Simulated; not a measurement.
AlN: uniaxial strain ε_zz = +2.50 %

Take AlN in the zinc blende structure (space group F-43m, No. 216; a = 4.3423 Å) as the base. Axes: x, y, z lie along the cube axes.

One thing is altered: the cell is stretched by 2.50 % along z with no lateral relaxation; the atoms relax in the strained cell.

All numbers come from plane-wave PAW DFT at the LDA level (unnamed code 420 eV), no SOC. k-mesh 13×13×13 (Γ-centred); smearing 0.05 eV (Fermi–Dirac).

The volume per atom increases by 0.26 Å³ to 10.49 Å³ and the space group goes from F-43m (No. 216) to I-4m2 (No. 119). The shortest interatomic distance grows by 0.016 Å (1.880 Å → 1.896 Å) and the energy increases by 5.9 meV/atom. The pressure (mean of the normal stresses, compression positive) goes from zero to -4.99 GPa and the band gap decreases by 0.09 eV to 3.16 eV. The gap is indirect, from a valence-band maximum slightly off Γ to X, and the smallest direct gap drops by 0.26 eV to 4.13 eV. The electron mass changes from 0.52 mₑ along k, 0.32 mₑ across (at X) to 0.51 mₑ along k, 0.33 mₑ across (at X) and the valley order (the lowest conduction-band minima on the path, energy above the VBM, named in the base's zone) becomes X along [010] 3.16 eV; X along [001] 3.28 eV; Γ 4.12 eV (base: X along ⟨100⟩ 3.25 eV; Γ 4.39 eV). The stress (xx, yy, zz, yz, xz, xy; compression positive) is (-3.77, -3.77, -7.42, 0.00, 0.00, 0.00) GPa.

Effective masses come from finite differences of ±0.01 Å⁻¹. Along k means along the line from Γ to the band edge. No phonon test of stability was made. This is not the structure that AlN has at room temperature and ambient pressure. Labels are those of the standard path for the cell's own space group.
